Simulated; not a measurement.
Cost and result by functional for the adsorption energy of CO on the 1x1 (111) surface of rock-salt TiN (cut with top plane N), one in a 2x2 cell, started at the site 'top Ti', in the program (plane waves, PAW). Single points on the PBE structure, on one kind of machine; costs are rough ratios of the slab run's core time (references not counted) to the cheapest single point. r2SCAN's cost holds its higher cutoff (500 against 420 eV). Differences are taken against r2SCAN for comparison alone: no measured value is at hand, so the table doesn't rank accuracy.

Host crystal: rock-salt TiN, a metal or without a clear band gap (PBE).

Slab: 30 atoms, 6.9 Å thick at the start under the adsorbate (thin: gaps and levels are the slab's own); k 5x5x1, smearing 0.1 eV, dipole-corrected; 12 atoms held, the rest relaxed; symmetry of the start imposed; no spin, no spin-orbit, no U, no dispersion correction. At the end no host atom lies within bonding distance. In PBE it is, or lies within 0.03 eV of, the lowest of the starts that converged. These notes are the PBE run's. Adsorption energies are against CO(g). A negative adsorption energy means that the adsorbate is more stable on the surface than in its reference.

| functional | relative cost | adsorption energy (eV) | less r2SCAN (eV) |
|---|---|---|---|
| RPBE | 1 | 0.00 | 0.01 |
| r2SCAN | 2 | -0.01 | 0.00 |
| PBE (the relaxed run's value) | – | -0.01 | 0.00 |

The values span 0.01 eV, while the single points' costs differ by a factor of roughly 2. Differences are of unrounded values.

The program is a quantum-chemistry and plane-wave code.
